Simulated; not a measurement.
## KNbO3, alloy series

Start from KNbO₃ in the cubic perovskite structure (space group Pm-3m, No. 221; a = 4.027 Å).

The other end (x = 1) is KNbSe3 in the cubic perovskite structure (space group Pm-3m, No. 221; a hypothetical phase, not in the database extracts checked): 26.90 Å³/atom, gap zero; this end may not be an ambient phase.

Se replaces a fraction x of O; each row is one arrangement (x, atoms in the cell, starting space group or random), fully relaxed.

The values are results of PBE (PAW; 420 eV plane waves; spin-orbit coupling left out), earlier PAW set, not measurements.

Base values:

The band gap is 1.53 eV.

Q: The aim is a band gap between 0.61 eV and 0.68 eV. Which of these changes reaches it?
A) x(Se) = 0.333, 10 atoms, Pmm2
B) x(Se) = 0.167, 10 atoms, P4/mmm
C) x(Se) = 0.167, 10 atoms, Pmmm

A: A, x(Se) = 0.333, 10 atoms, Pmm2. It gives 0.65 eV; x(Se) = 0.167, 10 atoms, P4/mmm gives 0.48 eV; x(Se) = 0.167, 10 atoms, Pmmm gives 0.34 eV. Changes not listed may reach it too

These are small ordered cells, not random alloys; other orderings at the same x differ. Stability against distortions was not tested. All final runs are without spin polarisation. Many cubic perovskites are stable only at high temperature; tilts and polar distortions were not tested. KNbSe3 has a high density of states at the Fermi level and may be magnetic at this level. Under x(Se) = 0.167, 10 atoms, P4/mmm, x(Se) = 0.167, 10 atoms, Pmmm and x(Se) = 0.333, 10 atoms, Pmm2 the cell changed shape so far that it is another structure. This is not the structure that KNbO3 has at room temperature and ambient pressure.
